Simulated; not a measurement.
Starting structure for a constructed model of the (111) surface of fcc Ag, p(2x2) layer of Pb, one a cell, on the site that continues the host's stacking (bottom of the slab: a bare face, its two planes held).

```
CELL_PARAMETERS angstrom
      5.86677     0.00000     0.00000
     -2.93338     5.08077     0.00000
      0.00000     0.00000    30.50000
ATOMIC_POSITIONS crystal
  Ag 0.16667 0.83333 0.26249
  Ag 0.16667 0.33333 0.26249
  Ag 0.66667 0.83333 0.26249
  Ag 0.66667 0.33333 0.26249
  Ag 0.33333 0.66667 0.34102
  Ag 0.33333 0.16667 0.34102
  Ag 0.83333 0.66667 0.34102
  Ag 0.83333 0.16667 0.34102
  Ag 0.50000 0.50000 0.41955
  Ag 0.50000 0.00000 0.41955
  Ag 0.00000 0.50000 0.41955
  Ag 0.00000 0.00000 0.41955
  Ag 0.66667 0.33333 0.49808
  Ag 0.66667 0.83333 0.49808
  Ag 0.16667 0.33333 0.49808
  Ag 0.16667 0.83333 0.49808
  Ag 0.83333 0.16667 0.57660
  Ag 0.83333 0.66667 0.57660
  Ag 0.33333 0.16667 0.57660
  Ag 0.33333 0.66667 0.57660
  Ag 0.00000 0.00000 0.65513
  Ag 0.00000 0.50000 0.65513
  Ag 0.50000 0.00000 0.65513
  Ag 0.50000 0.50000 0.65513
  Pb 0.16667 0.83333 0.73751
```

Level of theory: PBE (plane waves to 420 eV, PAW).

Slab: 25 atoms, 14.5 Å thick at the start with caps and adatoms; k 8x8x1, smearing 0.1 eV, dipole-corrected; 8 atoms held, the rest relaxed; held to the start's symmetry, so lower structures may exist; no spin, no spin-orbit, no U. Held atoms (counted from 1): 1, 2, 3, 4, 5, 6, 7, 8.

Question: Which atoms move most when this structure relaxes, how far, and what energy is gained?

Answer: the energy falls by 0.14 eV. It is one candidate, not shown to be the stable structure of the face. Moves over a fifth of the largest (Å, atoms counted from 1):

| atom | Δx | Δy | Δz |
|---|---|---|---|
| Pb25 | 0.00 | 0.00 | -0.30 |
| Ag24 | 0.00 | 0.00 | 0.11 |
| Ag17 | 0.00 | 0.00 | -0.07 |
| Ag21 | -0.04 | 0.02 | -0.06 |
| Ag22 | 0.00 | -0.04 | -0.06 |
| Ag23 | 0.04 | 0.02 | -0.06 |

Path of the relaxation:

```json
[
 {"step": "1", "E − E_final (eV)": "0.139", "largest force component (eV/Å)": "0.896"},
 {"step": "2", "E − E_final (eV)": "0.015", "largest force component (eV/Å)": "0.305"},
 {"step": "3", "E − E_final (eV)": "0.004", "largest force component (eV/Å)": "0.184"},
 {"step": "4", "E − E_final (eV)": "0.000", "largest force component (eV/Å)": "0.011"},
 {"step": "5", "E − E_final (eV)": "0.000", "largest force component (eV/Å)": "0.011"}
]
```
